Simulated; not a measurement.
We consider Cs2SnI6 (model structure, started from the K2PtCl6 type, Fm-3m, No. 225, 9 atoms in the cell), described by r²SCAN+rVV10 (plane waves, PAW).

Numerical settings: plane-wave cutoff 560 eV, 6×6×6 k mesh, Fermi–Dirac smearing 0.01 eV, scalar-relativistic PAW data made under PBE.

Cell (relaxed at this level):

```
CELL_PARAMETERS angstrom
      0.00000     5.80769     5.80769
      5.80769     0.00000     5.80769
      5.80769     5.80769     0.00000
ATOMIC_POSITIONS crystal
  Cs 0.25000 0.25000 0.25000
  Cs 0.75000 0.75000 0.75000
  Sn 0.00000 0.00000 0.00000
  I  0.75265 0.24735 0.24735
  I  0.24735 0.75265 0.75265
  I  0.24735 0.75265 0.24735
  I  0.75265 0.24735 0.75265
  I  0.24735 0.24735 0.75265
  I  0.75265 0.75265 0.24735
```

Q: Give the computed band gap.

A: 
band gap: 0.27 eV

Spin–orbit coupling is not included; it can close the smallest gap of 0.27 eV.

Static lattice: no zero-point or thermal effects.

The result took very roughly 110 core-seconds.

A model structure was made by putting elements into a prototype or built by hand; here it ended with the formula and space group of a phase in our tables.

The program is a code for electronic structure.
